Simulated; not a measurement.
Terminations of the (110) surface of bcc Ta, measured from the surface 'clean 1x1'. Atoms come from or go to: Cu: fcc Cu, Fe: bcc Fe, ferromagnetic, I: ½ I2(g), Mn: fcc-type Mn, layered antiferromagnet, Os: hcp Os, S: ⅛ S8(g), Sc: hcp Sc, Si: silicon, Ta: bcc Ta, V: bcc V. ΔE is the energy of forming the row's surface from that one (negative: more stable at these reservoirs); the vacuum level's shift is aligned on the shared bottom. No zero-point or thermal terms. These are constructed structures in small cells; real faces may alloy, dewet or reconstruct in larger ones, and not all known structures of the face are among them. Slabs of six Ta planes before the row's change, Fermi-Dirac smearing of 0.1 eV. Bottom of the slabs: a bare face, its two planes held. Relaxed from the named starts with such symmetry as they have, on meshes of like density; energies extrapolated to zero smearing; no spin-orbit coupling, no U. Spin-polarised runs, if any, are marked in brackets, and their order is one that fits the cell; the others ran without spin. A dash marks a value that is undefined for that row (no clear gap, or no work function of a gapped slab) or was not read reliably on its mesh.

The numbers are results of PBE (plane waves to 420 eV, PAW), not measurements.

| surface | atoms added per 1x1 | ΔE per 1x1 (eV) | shift of the vacuum level (eV) | work function (eV) |
|---|---|---|---|---|
| a pseudomorphic layer of V in the host's stacking [spin, 1.3 μB a cell] | +1 V | (withheld) | -0.80 | 3.93 |
| a pseudomorphic layer of Cu in the host's stacking | +1 Cu | (withheld) | -0.94 | 3.79 |
| a layer of Sc in place of the second plane | +1 Sc, -1 Ta | 0.60 | 0.13 | 4.87 |
| a layer of Mn in place of the third plane [spin, 0.3 μB a cell] | +1 Mn, -1 Ta | 0.07 | 0.10 | 4.83 |
| a layer of Os in place of the third plane | +1 Os, -1 Ta | (withheld) | 0.07 | 4.81 |
| a layer of Mn in place of the second plane [spin, 0.3 μB a cell] | +1 Mn, -1 Ta | 0.16 | -0.10 | 4.63 |
| a cell of two sites (a+b, b-a) layer of I, one a cell, on the site that continues the host's stacking | +0.5 I | -1.03 | -1.36 | 3.37 |
| a pseudomorphic layer of Si in the host's stacking | +1 Si | -0.60 | 0.61 | 5.34 |
| a layer of Cu in place of the third plane | +1 Cu, -1 Ta | 0.36 | 0.02 | 4.75 |
| a cell of two sites (a+b, b-a) layer of S, one a cell, on the site that continues the host's stacking | +0.5 S | (withheld) | 0.54 | 5.27 |
| a layer of Fe in place of the third plane [spin, 1.2 μB a cell] | +1 Fe, -1 Ta | (withheld) | 0.11 | 4.84 |
| one row in 3 of the top plane missing | -0.333 Ta | 0.35 | -0.82 | 3.90 |

Some entries are withheld; supply them.


- a pseudomorphic layer of V in the host's stacking [spin, 1.3 μB a cell], ΔE per 1x1 (eV): 0.19
- a pseudomorphic layer of Cu in the host's stacking, ΔE per 1x1 (eV): -0.23
- a layer of Os in place of the third plane, ΔE per 1x1 (eV): -0.27
- a cell of two sites (a+b, b-a) layer of S, one a cell, on the site that continues the host's stacking, ΔE per 1x1 (eV): -1.56
- a layer of Fe in place of the third plane [spin, 1.2 μB a cell], ΔE per 1x1 (eV): 0.06
